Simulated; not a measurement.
**B4C under a change: pressure 7.5 GPa**

Take B₄C (space group R-3m, No. 166; a = 5.617 Å, c = 12.060 Å (hexagonal axes); an idealised ordered cell from a computed database, with B₁₂ icosahedra and C–C–C chains; real boron carbide has mainly C–B–C chains and carbon in its icosahedra, so the gap and shortest distance below are not those of the real material) as the base.

One thing is altered: a hydrostatic pressure of 7.5 GPa.

Method: PBEsol, PAW, 420 eV (scalar-relativistic without spin-orbit coupling). Γ-centred 6×6×6 mesh, Fermi–Dirac width 0.05 eV.

- Volume per atom = 7.10 Å³ (base 7.32 Å³)
- Density = 2.58 g/cm³ (base 2.51 g/cm³)
- Lattice parameter a = 556.1 pm (base 561.7 pm)
- c/a ratio = 2.146 (base 2.147)
- Shortest interatomic distance = 132.6 pm (base 133.1 pm)
- Enthalpy H = E + PV relative to the base's energy = +0.34 eV/atom
- Band gap = 1.46 eV (an upper bound: an edge found on the path is not a true extremum; both cells) (base 1.47 eV)

Cost of the whole job for the changed cell (relaxation, final SCF and bands): about 100 core-seconds (a rough figure).

Load acts through the strain it causes; cell and atoms are relaxed under it. No phonon test of stability was made. Competing high-pressure phases were not computed.
